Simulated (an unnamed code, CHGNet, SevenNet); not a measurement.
GaAsO4 (P3₁21, No. 152): equilibrium volume per atom by level of theory

No measured value is used here.

```
level (code)            value (Å³/atom)
----------------------  ---------------
CHGNet 0.3.0 (CHGNet)             14.37
CHGNet-r²SCAN (CHGNet)            13.22
SevenNet-0 (SevenNet)             14.60
LDA (unnamed code)                 (withheld)
PBE (unnamed code)                      14.64
PBEsol (unnamed code)                   13.83
r²SCAN (unnamed code)              (withheld)
```

**Question.** Some entries are withheld; supply them.

**Answer.** 
- LDA (unnamed code), value (Å³/atom): 13.03
- r²SCAN (unnamed code), value (Å³/atom): 13.76

CHGNet 0.3.0, CHGNet-r²SCAN, SevenNet-0, LDA, PBE, PBEsol, r²SCAN: the relaxation could not lower the start's symmetry, so the cell can be a saddle point above a distorted one. Cutoffs differ between the levels. The unnamed code's density-functional and Hartree–Fock values are scalar-relativistic unless marked +SOC, with PAW data made under PBE.

Machine-learned potentials (CHGNet 0.3.0, CHGNet-r²SCAN, SevenNet-0) are trained on DFT data, which may include these solids.
